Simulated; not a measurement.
Base system: MoS2 in the 2H-MoS2 type structure (space group P6_3/mmc, No. 194; layered, stacked along the Cartesian z axis).

```
CELL_PARAMETERS angstrom
      3.17320     0.00000     0.00000
     -1.58660     2.74807     0.00000
      0.00000     0.00000    12.43700
ATOMIC_POSITIONS crystal
  Mo 0.33333 0.66667 0.25000
  Mo 0.66667 0.33333 0.75000
  S  0.33333 0.66667 0.62490
  S  0.66667 0.33333 0.12490
  S  0.66667 0.33333 0.37510
  S  0.33333 0.66667 0.87510
```

Computed with r2SCAN+rVV10, PAW, 500 eV (without spin-orbit coupling), earlier PAW set.

Before the change:

```
Quantity                                               Result
-----------------------------  ------------------------------
Band gap                                              1.01 eV
Width of the top valence band                         1.68 eV
Volume per atom                                      18.08 Å³
Gap character                  indirect, Γ → K–Γ (47 % along)
```

The change: the layers are restacked (two layers a cell, second turned by 180° and shifted by a/√3 the other way, start P6_3/mmc; a/√3 is a third of the long diagonal of a hexagonal layer's cell, and shifts in brackets are in units of the in-plane vectors) and relaxed.

Starting cell:

```yaml
crystal:
  lattice:
    - [-1.58660, -2.74807, 0.00000]
    - [-1.58660, 2.74807, 0.00000]
    - [0.00000, 0.00000, -12.43700]
  atoms:
    - { symbol: S, position: [0.66667, 0.33333, 0.00000] }
    - { symbol: Mo, position: [0.33333, 0.66667, 0.87490] }
    - { symbol: S, position: [0.66667, 0.33333, 0.74981] }
    - { symbol: S, position: [0.00000, 0.00000, 0.50000] }
    - { symbol: Mo, position: [0.33333, 0.66667, 0.37490] }
    - { symbol: S, position: [0.00000, 0.00000, 0.24981] }
```

Question: What happens to the band gap?

Answer: The band gap increases by 0.024 eV (1.01 eV → 1.04 eV).

Question: What happens to the width of the top valence band?

Answer: The width of the top valence band shrinks by 0.07 eV to 1.61 eV.

Question: Estimate the effect on the volume per atom.

Answer: The volume per atom goes up by 0.15 Å³ (18.08 Å³ → 18.23 Å³).

Question: What happens to the gap character?

Answer: The gap character (in this cell's own zone, which can be folded) goes from indirect, Γ → K–Γ (47 % along) to indirect, Γ → K.

No phonon test of stability was made.
